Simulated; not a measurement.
Start from BaF$_{2}$ in the fluorite structure (space group Fm-3m, No. 225).

```
BaF2
1.0
    0.00000     3.06871     3.06871
    3.06871     0.00000     3.06871
    3.06871     3.06871     0.00000
Ba F
1 2
Direct
  0.00000   0.00000   0.00000
  0.25000   0.25000   0.25000
  0.75000   0.75000   0.75000
```

Cartesian axes are those of the cell as printed.

Method: PBEsol, PAW, cutoff 420 eV, no spin-orbit coupling.

Free-standing slabs (3 atom(s) a layer) normal to [111] with 15 Å of vacuum; in-plane cell held at bulk.

One change was made to it. Results:

```json
[
 {"quantity": "band gap", "base": "6.83 eV", "after": "6.36 eV"},
 {"quantity": "gap character", "base": "–", "after": "indirect, K–Γ (37 % along) → Γ"}
]
```

Task: Which change produced these results?
(A) 2 layers
(B) 1 layer
(C) 5 layers

Result: C, 5 layers. For comparison, the band gap in the other runs: 1 layer gives 5.88 eV; 2 layers gives 6.25 eV.

Gaps are read on the SCF mesh and a high-symmetry path. No phonon test of stability was made. k-point labels follow each cell's own Brillouin zone.
